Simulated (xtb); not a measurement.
xtb 6.7.1, GFN2-xTB: Mn(hfac)2, charge 0, multiplicity 6, 29 atoms. The geometry is a generated start, not checked to be a minimum at this level.

| Item | Value |
|---|---|
| method | GFN2-xTB |
| --acc | 1 (default) |
| --etemp (K) | 300 (default) |
| detailed input (--input) | none: ANC optimiser, Lindh (1995) Hessian, microcycle=20, maxdispl=1.0, hlow=0.01 (default) |
| basis functions | 116 |
| valence electrons | 157 |

```xyz
29

Mn     0.3776    -0.0121     0.1767
F     -3.7174     2.3517     0.5468
C     -2.7704     2.8528     1.3412
F     -3.3526     3.1721     2.4993
F     -2.3403     3.9894     0.7892
C     -1.6040     1.8426     1.5013
C     -1.2494     1.4622     2.7977
C     -0.2386     0.5236     3.0466
C      0.0320     0.2379     4.5473
F      1.0210    -0.6302     4.7186
F      0.3562     1.3622     5.1990
F     -1.0565    -0.2571     5.1487
O      0.4527    -0.1041     2.2168
O     -1.0869     1.4682     0.4233
H     -1.7711     1.8933     3.6364
F     -2.0239    -2.6003    -2.9625
C     -0.7558    -3.0000    -2.8503
F     -0.3229    -3.2947    -4.0780
F     -0.7510    -4.1353    -2.1474
C      0.0960    -1.9117    -2.1445
C      1.2388    -1.4546    -2.8046
C      2.0542    -0.4480    -2.2691
C      3.2962    -0.0918    -3.1266
F      4.0348     0.8565    -2.5642
F      4.0781    -1.1642    -3.3069
F      2.9380     0.3357    -4.3434
O      1.8999     0.1903    -1.2074
O     -0.3388    -1.5536    -1.0257
H      1.5043    -1.8808    -3.7582
```

Charge 0 and multiplicity 6 are set for this test and not shown to be the ground state. GFN-xTB has no spin term: --uhf 5 sets the occupations alone.

The structure is relaxed from this start with --opt LEVEL for the levels crude, sloppy, loose, lax, normal, tight, vtight, extreme, once each. Up to the end of the extreme run atoms move by at most 1.3 Å along an axis.

Problem. Choose the cheapest level whose final energy lies within 5 meV of that of extreme.

Solution. normal: 59 cycles against 82, ending 0.59 meV above.

```json
[
 {"level": "crude", "cycles": "1", "energy above the extreme run (meV)": "45", "gradient norm (eV/Å)": "0.15"},
 {"level": "sloppy", "cycles": "1", "energy above the extreme run (meV)": "45", "gradient norm (eV/Å)": "0.15"},
 {"level": "loose", "cycles": "1", "energy above the extreme run (meV)": "45", "gradient norm (eV/Å)": "0.15"},
 {"level": "lax", "cycles": "20", "energy above the extreme run (meV)": "25", "gradient norm (eV/Å)": "0.091"},
 {"level": "normal", "cycles": "59", "energy above the extreme run (meV)": "0.59", "gradient norm (eV/Å)": "0.042"},
 {"level": "tight", "cycles": "69", "energy above the extreme run (meV)": "0.050", "gradient norm (eV/Å)": "0.010"},
 {"level": "vtight", "cycles": "76", "energy above the extreme run (meV)": "0.016", "gradient norm (eV/Å)": "0.0040"},
 {"level": "extreme", "cycles": "82", "energy above the extreme run (meV)": "—", "gradient norm (eV/Å)": "0.0024"}
]
```
